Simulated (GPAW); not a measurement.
A self-consistent single point of NaBr (Fm-3m, 2 atoms in the cell) with GPAW.

Method of the run: PBE, GPAW PAW datasets PBE (gpaw-data 1.0.1) (plane waves; GPAW 25.7.0).

The change in words: lattice scaled by 0.98. Reference geometry:
```yaml
crystal:
  lattice:
    - [0.00000, 2.96450, 2.96450]
    - [2.96450, 0.00000, 2.96450]
    - [2.96450, 2.96450, 0.00000]
  atoms:
    - { symbol: Na, position: [0.00000, 0.00000, 0.00000] }
    - { symbol: Br, position: [0.50000, 0.50000, 0.50000] }
```

Reference input (self-consistent single point, DFT PBE, plane waves, GPAW PAW datasets PBE (gpaw-data 1.0.1)): mode = pw; ecut = 850 eV; xc = PBE; kpts = 5 5 5; mesh shift (steps) = 0 0 0; occupations.name = fermi-dirac; occupations.width = 0.01 eV; nbands = -8; convergence.forces = 0.001 eV/Å; convergence.bands = -6; symmetry.symmorphic = false; symmetry.tolerance = 0.0005. This run's input differs from it in these lines:

```diff
@@ -5,7 +5,7 @@
 atoms = Atoms(['Na', 'Br'],
-              cell=[[0.000000, 2.964502, 2.964502],
-                    [2.964502, 0.000000, 2.964502],
-                    [2.964502, 2.964502, 0.000000]],
+              cell=[[0.000000, 2.905212, 2.905212],
+                    [2.905212, 0.000000, 2.905212],
+                    [2.905212, 2.905212, 0.000000]],
               positions=[[0.000000, 0.000000, 0.000000],
-                         [2.964502, 2.964502, 2.964502]],
+                         [2.905212, 2.905212, 2.905212]],
               pbc=True)
```

Output (repeated stretches shortened):

```
     iter     time        total  log10-change:
                         energy   eigst   dens  force
iter:   1 --:--:--    -6.089491   +0.63
iter:   2 --:--:--    -6.083510   -0.84  -1.38
iter:   3 --:--:--    -6.057827   -1.41  -1.41
iter:   4 --:--:--    -6.064534   -3.23  -1.72
iter:   5 --:--:--    -6.066619   -3.50  -1.91
iter:   6 --:--:--    -6.066622c  -5.31  -3.10
iter:   7 --:--:--    -6.066625c  -6.50  -3.09
iter:   8 --:--:--    -6.066673c  -5.57  -3.15
iter:   9 --:--:--    -6.066671c  -7.44c -3.55
iter:  10 --:--:--    -6.066669c  -7.47c -3.58
iter:  11 --:--:--    -6.066662c  -6.26  -3.72
iter:  12 --:--:--    -6.066662c  -7.61c -3.87
iter:  13 --:--:--    -6.066663c  -7.14  -3.94
iter:  14 --:--:--    -6.066664c  -8.50c -3.95
iter:  15 --:--:--    -6.066662c  -7.20  -3.97
iter:  16 --:--:--    -6.066663c  -8.50c -4.12c
iter:  17 --:--:--    -6.066663c  -8.87c -4.17c -23.10c
Converged after 17 iterations.

Dipole moment: (-0.000000, -0.000000, -0.000000) |e|*Ang

Energy contributions relative to reference atoms: (reference = -75320.858227)

Kinetic:        +12.161233
Potential:      -11.453636
External:        +0.000000
XC:              -6.737469
Entropy (-ST):   -0.000000
Local:           -0.036791
SIC:             +0.000000
--------------------------
Free energy:     -6.066663
Extrapolated:    -6.066663

Showing only first 2 kpts
 Kpt  Band  Eigenvalues  Occupancy
  0     5      0.26942    2.00000
  0     6      0.26942    2.00000
  0     7      4.69498    0.00000
  0     8     10.17856    0.00000

  1     5     -0.02266    2.00000
  1     6     -0.02266    2.00000
  1     7      6.31535    0.00000
  1     8      8.61493    0.00000

Fermi level: 2.08710

Gap: 4.426 eV
Transition (v -> c):
  (s=0, k=0, n=6, [0.00, 0.00, 0.00]) -> (s=0, k=0, n=7, [0.00, 0.00, 0.00])
No difference between direct/indirect transitions
Energy (eV): -6.066663

Forces in eV/Ang:
  0 Na    0.00000   -0.00000   -0.00000
  1 Br    0.00000    0.00000   -0.00000

Stress tensor:
    -0.018113     0.000000    -0.000000
     0.000000    -0.018113    -0.000000
    -0.000000    -0.000000    -0.018113
Stress (GPa, Voigt): [-2.902 -2.902 -2.902 -0.    -0.     0.   ]
```

The run converged in 17 iterations. GPAW prints stress with tension positive. Against the reference run the free energy rises by 19.1 meV/atom, the pressure goes from 1.19 to 2.90 GPa and the gap on the mesh goes from 4.232 to 4.426 eV.

The starting cell comes from a database of computed structures (which also holds hypothetical and non-ambient phases and stackings), without a prior relaxation at this level. Its lattice was rescaled by a random factor within 2.5 % of one. For this run, on top of that: lattice scaled by 0.98.
